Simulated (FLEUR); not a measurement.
Input and output of a self-consistent single point for W2C (P-3m1, 3 atoms in the cell) (FLEUR).

Computed with LDA (Perdew-Zunger), all-electron FLAPW (FLEUR), scalar-relativistic valence run with FLEUR.

```
W2C
1.0
    3.10167     0.00000     0.00000
   -1.55084     2.68613     0.00000
    0.00000     0.00000     4.72662
W C
2 1
Direct
  0.33333   0.66667   0.74633
  0.66667   0.33333   0.25367
  0.00000   0.00000   0.00000
```

Reference input (self-consistent single point, DFT, PBE, all-electron FLAPW (FLEUR), scalar-relativistic valence): Kmax = 4.5 1/bohr; GmaxXC = 13.5 1/bohr; xcFunctional = pbe; jspins = 1; l_soc = F; mode = gauss; fermiSmearingEnergy = 0.00367493 Htr; mesh (inpgen div1-3) = 10 10 6; inpgen gamma flag = true; Gmax = 13.5 1/bohr; numbands = 0; maxIterBroyd = 99. This run's input differs from it in these lines:

```diff
@@ -15,2 +15,3 @@
 &comp jspins=1 /
+&exco xctyp='pz' /
 &kpt div1=10 div2=10 div3=6 gamma=t /
@@ -27,3 +28,3 @@
       <coreElectrons ctail="T" frcor="F" kcrel="0" coretail_lmax="0"/>
-      <xcFunctional name="pbe" relativisticCorrections="F"/>
+      <xcFunctional name="pz" relativisticCorrections="F"/>
       <magnetism jspins="1"/>
```

Output, abridged:

```
 Iteration:     1   Distance:      24.01822530 me/bohr^3
 Iteration:     2   Distance:      20.23339896 me/bohr^3
 Iteration:     3   Distance:       9.16129769 me/bohr^3
 Iteration:     4   Distance:       6.59449163 me/bohr^3
 Iteration:     5   Distance:       1.69604516 me/bohr^3
   [... 7 lines left out ...]
 Iteration:    13   Distance:       0.00066929 me/bohr^3
 Iteration:    14   Distance:       0.00062998 me/bohr^3
 Iteration:    15   Distance:       0.00005308 me/bohr^3
 Iteration:    16   Distance:       0.00000844 me/bohr^3
 Reset of history
 Run finished successfully
 Stop message:
   Structural relaxation: new displacements generated

[file out, last iteration]
             iter=     17
[...]
          total density-effective poten   -5.6211300289E+04
          total charge density-energy d   -6.3689144203E+02
 Updated energy parameters for spin:           1
[...]
 fermi energy and band-weighting factors:
    0.976456

[...]
FERMIE:
          first approx. to ef    (T=0)  :   0.605996 htr   (energy of the highest occ. eigenvalue)
          number of occ. states  (T=0)  :       1160
          first approx. to seigv (T=0)  : -11.830701 htr
          sum of weights of occ. states :  16.005000
          sum of semicore charge        :   0.000000 e
          fermi energy=   0.60565 har   work function= -16.48069 ev
          number of valence electrons=  32.00000
   [... lines left out ...]
          total moment                 =     0.00000
 Direct bandgap for spin            1 :    1.3270297759272021E-002  Htr
 ---->    free energy=                    -32351.2845266603 htr
   [... lines left out ...]
      extrapolation for T->0
 ---->    total electron energy=          -32351.2845266603 htr
 ***** TOTAL FORCES ON ATOMS *****
 TOTAL FORCE FOR ATOM TYPE=  1  X=  2.931   Y= -1.692   Z= -2.266
                       FX_TOT= 0.000000 FY_TOT= 0.000000 FZ_TOT= 0.008811
 TOTAL FORCE FOR ATOM TYPE=  2  X=  0.000   Y=  0.000   Z=  0.000
                       FX_TOT= 0.000000 FY_TOT= 0.000000 FZ_TOT= 0.000000
```

The run converged in 16 iterations. FLEUR gives forces in its relaxation mode, with a further iteration, so its stop message speaks of a relaxation. 

The starting cell comes from a database of computed structures (which also holds hypothetical and non-ambient phases and stackings), without a prior relaxation at this level. Its lattice was rescaled by a random factor within 2.5 % of one. Spin-orbit coupling is off. Spin polarisation is off. Values depend on the basis (sphere radii, cutoffs, local orbitals), which need not be converged. The log's line on a gap gives a spacing of levels on this mesh, which the program prints for metals too. With Gauss smearing FLEUR sets the entropy term to zero, so the lines on the free energy and on T->0 both give the internal energy. The "work function" is only minus the bulk Fermi energy, with no vacuum level behind it. The forces are rough at this Gmax.

Cost on one core of a shared machine: roughly 3 min.
